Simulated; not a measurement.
**Pressure series in Na**

The parent structure is Na in the hcp (Mg type) structure (space group P6_3/mmc, No. 194; a = 3.7181 Å, c = 6.0752 Å).

Cell and atoms are relaxed at each pressure.

The values are results of Kohn–Sham DFT with the PBEsol functional, run with PAW and 420 eV plane waves, without spin-orbit coupling, not measurements.

Notes on the quantities. enthalpy: H = E + PV relative to the base's energy.

```json
[
 {"variant": "base", "volume per atom": "36.37 Å³", "enthalpy": "–"},
 {"variant": "pressure −1 GPa", "volume per atom": "43.32 Å³", "enthalpy": "-0.25 eV/atom"},
 {"variant": "pressure 0.3 GPa", "volume per atom": "35.04 Å³", "enthalpy": "+0.07 eV/atom"},
 {"variant": "pressure 0.7 GPa", "volume per atom": "33.60 Å³", "enthalpy": "+0.15 eV/atom"},
 {"variant": "pressure 1.5 GPa", "volume per atom": "31.42 Å³", "enthalpy": "+0.31 eV/atom"},
 {"variant": "pressure 3 GPa", "volume per atom": "28.50 Å³", "enthalpy": "+0.59 eV/atom"},
 {"variant": "pressure 5 GPa", "volume per atom": "25.88 Å³", "enthalpy": "+0.93 eV/atom"},
 {"variant": "pressure 7.5 GPa", "volume per atom": "23.63 Å³", "enthalpy": "+1.32 eV/atom"},
 {"variant": "pressure 10 GPa", "volume per atom": "?", "enthalpy": "+1.67 eV/atom"}
]
```

Q: Fill in the withheld entries from the trend.

A: 
- pressure 10 GPa, volume per atom: 22.00 Å³

Load acts through the strain it causes; cell and atoms are relaxed under it. Whether these cells are dynamically stable was not tested. Competing high-pressure phases were not computed. This is not the structure that Na has at room temperature and ambient pressure.
